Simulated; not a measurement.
A periodic model of amorphous W24Si24:

```
CELL_PARAMETERS angstrom
      9.01714    -0.14501     0.18916
     -0.14501     8.98441    -0.11108
      0.18916    -0.11108     8.87842
ATOMIC_POSITIONS crystal
  W  0.11488 0.87478 0.40155
  W  0.80125 0.74791 0.35771
  W  0.10148 0.44583 0.66948
  W  0.37170 0.44729 0.44738
  W  0.39956 0.27023 0.71513
  W  0.30671 0.69839 0.62762
  W  0.21682 0.42515 0.18993
  W  0.03982 0.71461 0.82583
  W  0.58807 0.12530 0.96370
  W  0.79191 0.54911 0.88983
  W  0.67963 0.03997 0.67053
  W  0.88453 0.07670 0.40284
  W  0.05226 0.66918 0.13865
  W  0.16350 0.22128 0.44454
  W  0.91053 0.41013 0.38525
  W  0.87328 0.21963 0.91281
  W  0.38717 0.01422 0.50803
  W  0.45103 0.22723 0.23319
  W  0.54861 0.53840 0.68891
  W  0.09323 0.99650 0.95465
  W  0.55438 0.79385 0.88307
  W  0.30124 0.54514 0.89662
  W  0.53418 0.60117 0.15760
  W  0.62929 0.26129 0.47761
  Si 0.74819 0.21407 0.19713
  Si 0.57380 0.79719 0.56802
  Si 0.11979 0.59142 0.42477
  Si 0.51768 0.39698 0.97482
  Si 0.67680 0.31515 0.75858
  Si 0.75717 0.76044 0.07675
  Si 0.39328 0.98814 0.78880
  Si 0.25248 0.01675 0.20455
  Si 0.90129 0.24442 0.61886
  Si 0.02302 0.21501 0.16638
  Si 0.12887 0.18662 0.75584
  Si 0.49095 0.90421 0.14575
  Si 0.89293 0.86381 0.60289
  Si 0.34143 0.72530 0.32699
  Si 0.62696 0.97761 0.36438
  Si 0.29319 0.21425 0.99015
  Si 0.04312 0.44078 0.96318
  Si 0.15025 0.92783 0.67151
  Si 0.85028 0.59030 0.60909
  Si 0.79722 0.50341 0.16366
  Si 0.82343 0.93368 0.87673
  Si 0.63935 0.52621 0.40244
  Si 0.28342 0.80379 0.98843
  Si 0.95113 0.92868 0.18299
```

Calculation: PBE, scalar-relativistic without spin-orbit coupling (plane waves to 420 eV, PAW). Neutral PBE cell, which sets geometry, pressure and energy: sampling: a 2×2×2 Γ-centred mesh; Fermi-Dirac width 0.1 eV; no spin polarisation.

A CHGNet melt-quench gave the starting glass, which DFT then relaxed. The hot cell started wider than the set density and was brought back towards it in steps. It is the lowest in DFT energy of 2 quenches. It is a model cell: composition and starting density were chosen by hand, and all elements were melted together. No dispersion term was used. Its density started from a set value of 11.46 and ended at 11.75 g/cm³. Cooling (nominally 200 K/ps over its main leg) ran many orders faster than in experiment, which tends to leave more defects and strain. Values belong to this one cell and scatter from quench to quench. Volume and shape were free in the relaxation.

**Question.** Give the pressure and the spacing of the highest filled and lowest empty levels.

**Answer.** 
```json
{
  "Pressure on a 2×2×2 Γ-centred mesh": "0.15 GPa",
  "Largest force and stress component on that mesh (the relaxation ran on one k-point at (1/4, 1/4, 1/4))": "0.42 eV/Å and 0.6 GPa",
  "Gap on a 2×2×2 Γ-centred mesh (PBE)": "none: the bands overlap by 0.08 eV (metallic)"
}
```

Neighbours within W-W 3.66 Å, W-Si 3.18 Å, Si-Si 2.70 Å count as bonded.
